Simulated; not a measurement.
A structure of (Al,Ga)N alloy cell AlGaN2 (zinc blende start) off equilibrium:

```yaml
crystal:
  lattice:
    - [-4.47400, 4.47418, 4.47416]
    - [4.47402, -4.47416, 4.47416]
    - [4.47399, 4.47415, -4.47414]
  atoms:
    - { symbol: Al, position: [0.99901, 0.24999, 0.74998] }
    - { symbol: Ga, position: [0.99717, 0.49709, 0.49862] }
    - { symbol: Al, position: [0.00094, 0.75236, 0.24984] }
    - { symbol: Ga, position: [0.25002, 0.00318, 0.74895] }
    - { symbol: Al, position: [0.00229, 0.00000, 0.00122] }
    - { symbol: Al, position: [0.25124, 0.24993, 0.50000] }
    - { symbol: Ga, position: [0.25000, 0.49735, 0.24860] }
    - { symbol: Ga, position: [0.50155, 0.74743, 0.75002] }
    - { symbol: Ga, position: [0.24874, 0.74997, 0.00288] }
    - { symbol: Al, position: [0.49998, 0.00255, 0.50087] }
    - { symbol: Al, position: [0.49887, 0.24994, 0.25017] }
    - { symbol: Al, position: [0.74980, 0.49979, 0.75096] }
    - { symbol: Al, position: [0.49998, 0.49985, 0.99887] }
    - { symbol: Ga, position: [0.75133, 0.75000, 0.50005] }
    - { symbol: Ga, position: [0.75019, 0.99996, 0.25146] }
    - { symbol: Ga, position: [0.74864, 0.25018, 0.99741] }
    - { symbol: N, position: [0.25024, 0.49413, 0.99386] }
    - { symbol: N, position: [0.25029, 0.75104, 0.75071] }
    - { symbol: N, position: [0.24970, 0.00007, 0.49357] }
    - { symbol: N, position: [0.50025, 0.25602, 0.00694] }
    - { symbol: N, position: [0.24975, 0.24377, 0.25063] }
    - { symbol: N, position: [0.49978, 0.49236, 0.74928] }
    - { symbol: N, position: [0.49974, 0.75657, 0.49928] }
    - { symbol: N, position: [0.75685, 0.00108, 0.00073] }
    - { symbol: N, position: [0.50024, 0.00598, 0.25570] }
    - { symbol: N, position: [0.75038, 0.25068, 0.74376] }
    - { symbol: N, position: [0.74319, 0.49406, 0.50085] }
    - { symbol: N, position: [0.99269, 0.74900, 0.99871] }
    - { symbol: N, position: [0.74971, 0.74360, 0.24378] }
    - { symbol: N, position: [0.99982, 0.00609, 0.75635] }
    - { symbol: N, position: [0.00732, 0.24940, 0.50625] }
    - { symbol: N, position: [0.00031, 0.50656, 0.24969] }
```

Method: PBE (plane waves to 420 eV, PAW). Spin–orbit coupling is left out. Its k-point mesh 3×3×3, Fermi–Dirac width 0.01 eV.

What forces act on the atoms (eV/Å, in the order given), and what is the pressure?


```tsv
atom	Fx	Fy	Fz
Al1	-0.041	0.044	0.054
Ga2	0.069	0.071	0.097
Al3	-0.059	-0.088	-0.024
Ga4	0.017	0.080	-0.080
Al5	0.041	-0.019	-0.061
Al6	-0.103	0.084	-0.051
Ga7	0.075	-0.046	0.055
Ga8	0.073	-0.087	0.054
Ga9	-0.084	-0.100	0.079
Al10	-0.010	-0.059	0.075
Al11	0.095	0.056	-0.088
Al12	-0.047	-0.040	-0.085
Al13	-0.082	0.057	-0.053
Ga14	0.076	-0.076	-0.070
Ga15	-0.069	0.044	0.073
Ga16	0.053	0.074	0.065
N17	-0.103	-0.006	-0.008
N18	0.038	-0.001	-0.014
N19	-0.028	-0.054	0.078
N20	0.090	-0.035	0.041
N21	-0.049	0.065	-0.039
N22	-0.066	0.075	-0.062
N23	-0.010	-0.019	0.032
N24	-0.001	0.047	0.033
N25	0.098	0.015	0.006
N26	-0.059	-0.076	0.047
N27	-0.006	-0.019	-0.098
N28	0.078	-0.047	-0.059
N29	-0.092	0.015	0.003
N30	0.085	-0.013	0.003
N31	0.007	0.088	-0.020
N32	0.014	-0.030	0.017
```

Pressure: 0.08 GPa.
